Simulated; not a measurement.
**rock-salt BaO (1 1 1) on silicon (1 1 1) (film strained to the substrate, faces as cut)**

A periodic stack without vacuum, rock-salt BaO (1 1 1) on silicon (1 1 1) (film strained to the substrate, faces as cut): substrate slab Si10, film Ba4O4, surface cells [[0, -1], [1, -1]] and [[0, -1], [1, -1]], film strained by -1.9 and -1.9 %, faces Si/Si and O/Ba as cut (like faces can put a slab off its formula).

The start was prepared with a machine-learned potential, and the result is one local minimum, with the in-plane cell held and forces under 0.04 eV/Å; the film can end far from its bulk form.

Levels used, each named beside its values: PBE (plane waves to 420 eV, PAW); HSE06 (plane waves to 420 eV, PAW). Geometries and values that name no level are of the first. No spin–orbit coupling; PBE gaps are too small against experiment. Its k-point mesh 7×7×1, Fermi–Dirac width 0.05 eV. HSE06 ran on meshes of its own (6×6×6, 3×3×5); its edges and gaps are taken over the mesh and over extra points off it, mostly where PBE has its edges.

interface area: 13.0 Å²
period: 28.94 Å
gaps between the outermost planes at the two interfaces: 1.68 and 2.59 Å
Ba–Si contacts across the interfaces within 1.22 times the sum of covalent radii: 8, mean 3.61 Å
O–Si contacts across the interfaces within 1.22 times the sum of covalent radii: 1, mean 1.68 Å
two interfaces: unlike, so that offsets are their mean
valence offset, film less substrate (PBE, at the middle of a substrate layer that carries a field): -2.05 eV
valence offset, film less substrate (HSE06 edges on the PBE line-up, at the middle of a substrate layer that carries a field): -2.65 eV
conduction offset (HSE06 edges on the PBE line-up, at the middle of a substrate layer that carries a field): -0.52 eV
spin-polarised check at this geometry: falls back to no moment
slope of the mean potential energy in the substrate: -6.6 MV/cm × e

```xyz
18
Lattice="3.8678 -0.0001 0.0649 1.9337 3.3494 0.0976 -0.4807 -0.5529 28.9313" Properties=species:S:1:pos:R:3 pbc="T T T"
Si     2.4444     3.4006     2.2194
Si     4.3927     2.3013     1.3507
Si     2.3935     1.1077     5.3215
Si     2.4066     3.3560     4.5775
Si     4.2759     2.1639     8.5313
Si     2.3555     1.0627     7.6898
Si     0.3555    -0.1284    11.5748
Si     4.2366     2.1196    10.8990
Si     2.2355     0.9281    14.8089
Si     0.3155    -0.1725    13.9432
Ba     0.2516    -0.2474    17.7891
Ba     2.1287     0.8070    21.1122
Ba     4.0073     1.8614    24.4272
Ba     0.0847    -0.4336    27.5837
O      2.2064     0.8963    16.4911
O      4.0887     1.9557    19.5996
O      0.1683    -0.3410    22.7599
O      2.0473     0.7121    26.0859
```
